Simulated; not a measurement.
Consider AlN in the zinc blende structure (space group F-43m, No. 216; a = 4.370 Å).

The other end (x = 1) is GaN in the zinc blende structure (space group F-43m, No. 216): 11.37 Å³/atom, gap 2.17 eV; this end may not be an ambient phase.

Calculations: r2SCAN (plane waves to 500 eV, PAW, no SOC).

For the base:

| Quantity | Value |
|---|---|
| Volume per atom | 10.43 Å³ |
| Electron mass | 0.51 mₑ along k, 0.33 mₑ across (at X) |

Now apply this change: a fraction x = 0.667 of the Al sites is given to Ga, ordered in a cell of 6 atoms (starting symmetry I-4m2) and fully relaxed.

Starting cell:

```xyz
6
Lattice="0.0000 -2.2280 -2.2280 0.0000 -2.2280 2.2280 -6.6840 2.2280 0.0000" Properties=species:S:1:pos:R:3 pbc="T T T"
N     -3.3420    -1.1140     1.1140
N     -1.1140    -1.1140    -1.1140
N     -5.5700    -1.1140    -1.1140
Ga     0.0000     0.0000     0.0000
Al    -4.4560     0.0000     0.0000
Ga    -2.2280    -2.2280     0.0000
```

### Question
Predict the new valence-band top at Γ, volume per atom, electron mass and gap character.

### Answer
The valence-band top at Γ (three highest levels, from the VBM) is 0.00, 0.00, -0.11 eV; the volume per atom grows by 0.62 Å³, from 10.43 Å³ to 11.05 Å³; the electron mass changes from 0.51 mₑ along k, 0.33 mₑ across (at X) to 0.23 mₑ along c, 0.22 mₑ across (at Γ); the gap character (in this cell's own zone, which can be folded) amounts to direct at Γ.

These are small ordered cells, not random alloys; other orderings at the same x differ. Masses are band curvatures over ±0.01 Å⁻¹ around the edge. Along k means along the line from Γ to the band edge. Stability against distortions was not tested. This is not the structure that AlN has at room temperature and ambient pressure. This is not the structure that GaN has at room temperature and ambient pressure. k-point labels follow each cell's own Brillouin zone.

The program is a quantum-chemistry and plane-wave code.
